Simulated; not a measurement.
zincblende AlN (F-43m) under biaxial stress in the (111) plane

Cell and atoms are relaxed with PBEsol to each stress (compression positive); bands and masses by PBE with spin-orbit coupling, rigid bands (plane waves, PAW). Strains are changes of length against the unloaded cell.

```xyz
2
Lattice="0.0000 2.1889 2.1889 2.1889 0.0000 2.1889 2.1889 2.1889 0.0000" Properties=species:S:1:pos:R:3 pbc="T T T"
Al     0.0000     0.0000     0.0000
N      1.0944     1.0944     1.0944
```

```json
[
 {"stress (GPa)": "-18.00", "strain [111] (%)": "-1.54", "strain [1−10] (%)": "4.34", "gap (eV)": "2.959", "mean mₑ*": "0.39"},
 {"stress (GPa)": "-9.00", "strain [111] (%)": "-0.72", "strain [1−10] (%)": "1.98", "gap (eV)": "3.153", "mean mₑ*": "0.38"},
 {"stress (GPa)": "-4.50", "strain [111] (%)": "-0.35", "strain [1−10] (%)": "0.95", "gap (eV)": "3.241", "mean mₑ*": "0.38"},
 {"stress (GPa)": "0", "strain [111] (%)": "0", "strain [1−10] (%)": "0", "gap (eV)": "3.317", "mean mₑ*": "0.38"},
 {"stress (GPa)": "4.50", "strain [111] (%)": "0.33", "strain [1−10] (%)": "-0.89", "gap (eV)": "3.284", "mean mₑ*": "0.38"},
 {"stress (GPa)": "9.00", "strain [111] (%)": "0.64", "strain [1−10] (%)": "-1.72", "gap (eV)": "3.245", "mean mₑ*": "0.38"},
 {"stress (GPa)": "13.50", "strain [111] (%)": "0.94", "strain [1−10] (%)": "-2.51", "gap (eV)": "3.200", "mean mₑ*": "0.38"}
]
```

[111] is the normal of the loaded plane; [11−2] strains as [1−10]. Masses are conductivity masses at 300 K in electron masses, harmonic means over x, y and z.

**Question.** From the two loads next to zero, find the biaxial modulus and the ratio of out-of-plane to in-plane strain.

**Answer.** Between -4.50 and 4.50 GPa the strain along [1−10] changes by -1.84 % and that along [111] by 0.68 %. The modulus is 9.00/0.0184 = 490 GPa and the ratio of the strains -0.37 (PBEsol, atoms relaxed).

**Question.** Is the response still linear at the largest tension?

**Answer.** The modulus predicts 3.68 % at -18.00 GPa; the table has 4.34 %, so the crystal is softer there.

**Question.** How fast does the gap move on either side of zero load?

**Answer.** Under tension, (3.241 − 3.317) eV over -4.50 GPa = 17 meV/GPa, or about -8.0 eV per unit strain; under compression, (3.245 − 3.317) eV over 9.00 GPa = -8 meV/GPa, or about 4.2 eV per unit strain. The two slopes part by 25 meV/GPa; gaps are resolved to about 0.01 eV, which allows 3 meV/GPa, so they differ, even in sign: the gap has a turning point near zero load.

Masses are those of dilute carriers in rigid bands with one relaxation time, without polarons. Third decimals of gaps are kept for the arithmetic. Every relaxation keeps the zincblende phase (space group R3m under this load), so a transition, a distortion that breaks the symmetry or fracture can't show.

AlN (F-43m) is not the form stable at room temperature and pressure; it is a metastable, high-pressure, high- or low-temperature or hypothetical form.
